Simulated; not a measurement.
## H on the 1x1 (10-10) surface of wurtzite AlN (cut with top plane Al + N), one in a 2x1 cell, started at the site 'top N'

Host crystal: wurtzite AlN, with a band gap (PBE, scalar-relativistic without spin-orbit coupling).

Calculation: r2SCAN, at the PBE geometry and the start's symmetry (plane waves to 500 eV, PAW).

Model: 33-atom slab, 8.9 Å thick at the start under the adsorbate (thin: gaps and levels are the slab's own), 3x4x1 mesh, Fermi-Dirac 0.01 eV, dipole correction, single point; on the structure that PBE left under its start's symmetry; spin-polarised, ending with about 1.0 μB a cell; orders that need a larger cell were not tried, no spin-orbit, no U, no dispersion correction. The program's check for a lower electronic state was not made. At the end it is bonded to N. In PBE it is, or lies within 0.03 eV of, the lowest of the starts that converged; the order may differ at this level.

The adsorption energy against ½ H2(g) at the same level is -0.30 eV and the change of the step from the bottom to the top vacuum level, against the clean slab is 0.46 eV. The height of the binding atom over the mean of the top host atoms comes out as 0.992 Å, the magnetic moment of the cell is 1.00 μB and the nearest host atoms of the binding atom is N at 1.03 Å, Al at 2.42 Å, Al at 2.42 Å. The cost is around 6 core-minutes (rough).

A negative adsorption energy means that the adsorbate is more stable on the surface than in its reference.
